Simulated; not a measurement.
Effective masses and thermopower of AlN under load (space group F-43m)

```
AlN
1.0
    0.00000     2.17318     2.17318
    2.17318     0.00000     2.17318
    2.17318     2.17318     0.00000
Al N
1 1
Direct
  0.00000   0.00000   0.00000
  0.25000   0.25000   0.25000
```

Level of theory: r2SCAN with spin-orbit coupling, rigid bands (plane waves, PAW). Condition of this run: hydrostatic pressure of 4.5 GPa (compression positive) (the target of the relaxation). How the cell was made: cell and atoms relaxed with PBEsol, then loaded as said.

```
Property                                                                                                                                                      Result
---------------------------------------------------------------------------------------------------------------------------------------  ---------------------------
band gap                                                                                                                                                     3.95 eV
electron conductivity mass (300 K, dilute)                                                                                                                   0.38 mₑ
hole conductivity mass (300 K, dilute)                                                                                                                       1.43 mₑ
effective density of states N_c (300 K)                                                                                                                  1.7e19 cm⁻³
effective density of states N_v (300 K)                                                                                                                  5.4e20 cm⁻³
density-of-states mass, electrons                                                                                                                            0.78 mₑ
density-of-states mass, holes                                                                                                                                 7.8 mₑ
Seebeck coefficient, n-type 1e19 cm⁻³, 300 K                                                                                                               -269 μV/K
best n-type power factor at 300 K for τ = 10 fs (best axis; densities from 1e16 to 1e21 cm⁻³ tried, whether or not they can be reached)  7.7 μW/(cm·K²) at 1e20 cm⁻³
Seebeck coefficient, p-type 1e19 cm⁻³, 300 K                                                                                                                545 μV/K
```

Rigid bands; masses and Seebeck coefficients take one relaxation time τ for all states and one kind of carrier; polarons and phonon drag are left out. Geometry: cell and atoms relaxed with PBEsol.

AlN under load (space group F-43m) is not the form stable at room temperature and pressure; it is a metastable, high-pressure, high- or low-temperature or hypothetical form.
